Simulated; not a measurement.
DFT, PBE, plane waves, the program's default PAW files, spin-polarised: Ni(111) slab of 5 layers, 2x2, atoms displaced (Ni20), unrelaxed, 20 atoms, spin-polarised from a ferromagnetic start (1 μB on Ni). Basis and mesh were picked for this test and aren't claimed converged.

Input:
```yaml
crystal:
  lattice:
    - [4.983689, 0.0, 0.0]
    - [2.491844, 4.316001, 0.0]
    - [0.0, 0.0, 22.138329]
  atoms:
    - { symbol: Ni, position: [0.816139, 0.336066, 0.315709], spin: 1.0 }
    - { symbol: Ni, position: [0.339786, 0.334263, 0.316383], spin: 1.0 }
    - { symbol: Ni, position: [0.831198, 0.831144, 0.316717], spin: 1.0 }
    - { symbol: Ni, position: [0.332493, 0.836254, 0.316646], spin: 1.0 }
    - { symbol: Ni, position: [0.000547, 0.99608, 0.407751], spin: 1.0 }
    - { symbol: Ni, position: [0.496768, 0.000208, 0.406755], spin: 1.0 }
    - { symbol: Ni, position: [0.993329, 0.49314, 0.40811], spin: 1.0 }
    - { symbol: Ni, position: [0.502053, 0.484673, 0.409234], spin: 1.0 }
    - { symbol: Ni, position: [0.171986, 0.168259, 0.501877], spin: 1.0 }
    - { symbol: Ni, position: [0.665286, 0.161084, 0.498836], spin: 1.0 }
    - { symbol: Ni, position: [0.15934, 0.672268, 0.497916], spin: 1.0 }
    - { symbol: Ni, position: [0.674391, 0.665716, 0.499362], spin: 1.0 }
    - { symbol: Ni, position: [0.828064, 0.337883, 0.592183], spin: 1.0 }
    - { symbol: Ni, position: [0.331585, 0.332533, 0.590455], spin: 1.0 }
    - { symbol: Ni, position: [0.834326, 0.832067, 0.590006], spin: 1.0 }
    - { symbol: Ni, position: [0.324755, 0.82992, 0.593133], spin: 1.0 }
    - { symbol: Ni, position: [0.99957, 0.992052, 0.684295], spin: 1.0 }
    - { symbol: Ni, position: [0.501635, 0.004453, 0.681121], spin: 1.0 }
    - { symbol: Ni, position: [0.003823, 0.502447, 0.683462], spin: 1.0 }
    - { symbol: Ni, position: [0.501433, 0.495482, 0.682323], spin: 1.0 }
kpoints:
  mp_grid: { grid: [6, 6, 1] }
hamiltonian:
  xc: pbe
  pseudopotentials: { kind: paw }
scf:
  occupations: { method: fermi_dirac, width: 0.1 }
output:
  forces: true
magnetization:
  spin_polarized: true
```

The program reports k-points after symmetry (for each spin): 20, bands at the start: 228, electrons: 360, plane waves at Γ: 9295, cutoff (eV): 420, FFT grid: 36×36×150, symmetry operations: 1.

It runs on a single node (AMD EPYC (Zen 5), 96 cores on 1 socket, no SMT, 12 L3 cache groups; 94 cores' worth of CPU time may be used).

Times are wall-clock medians of two to five runs, from launch to exit, with nothing else on the machine. Processes are pinned to neighbouring cores unless said otherwise. Build: release build for x86-64 with AVX-512, one process with threads. Other compilers and libraries give other times. Scratch files lie in a memory file system.

Started as
```bash
OMP_NUM_THREADS=32 DFT_TIMINGS=1 dft run --backend cpu --threads 32 --max-ram 200GiB --events-out run.ndjson --runs-dir run.runs --progress --plain run.yaml
```
(32 threads, scf.mixing.preconditioner = auto (default)) it takes 18 s and 17 SCF iterations.

What happens to the run time with scf.mixing.preconditioner = none?

About 30 s (2 runs within 1 %): 1.7× as long. The largest move is in band solves (diag): 13 s to 23 s. The band solves carry the change: the iterations make 302903 against 476966 applications of H to a band, at 0.043 against 0.048 ms of diag time each. What the program resolved moves too: family of the preconditioner from LDOS to none. SCF iterations go from 17 to 35; applications of H to a band go from 304359 to 478414. Change in the result: energy under 0.001 meV/atom, forces (largest component) 0.012 meV/Å, magnetization under 0.001 μB/atom, absolute magnetization under 0.001 μB/atom.
